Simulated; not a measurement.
The parent structure is Ta in the bcc (W type) structure (space group Im-3m, No. 229).

Space group Im-3m (No. 229); a = 3.282 Å, b = 3.282 Å, c = 3.282 Å, α = 90.00°, β = 90.00°, γ = 90.00°

| atom | site | symmetry | x | y | z |
|---|---|---|---|---|---|
| Ta | 2a | m-3m | 0.0000 | 0.0000 | 0.0000 |
(The calculation used a cell of 1 atom; values per cell refer to that cell.)

The other end (x = 1) is W in the bcc (W type) structure (space group Im-3m, No. 229): 15.69 Å³/atom, gap zero.

Computed with PBEsol, without spin-orbit coupling.

For the base:

The volume per atom is 17.68 Å³.

One thing is altered: W replaces 50.0 % of the Ta, ordered in a cell of 4 atoms (starting symmetry Imma) and fully relaxed.

Starting cell:

```
CELL_PARAMETERS angstrom
      0.00000     0.00000    -3.21938
     -3.21938     3.21938     0.00000
      4.82907     1.60969     1.60969
ATOMIC_POSITIONS crystal
  W  0.00000 0.00000 0.00000
  Ta 0.50000 0.50000 0.00000
  Ta 0.25000 0.75000 0.50000
  W  0.75000 0.25000 0.50000
```

Question: Estimate the effect on the volume per atom and mixing energy.

Answer: The volume per atom drops by 1.133 Å³, from 17.68 Å³ to 16.54 Å³; the mixing energy is -0.11 eV/atom (to 0.01 eV only: unlike meshes or grids).

Each cell is one ordered arrangement of few atoms, which overstates ordering effects compared with a random alloy. No phonon test of stability was made. All final runs are without spin polarisation.
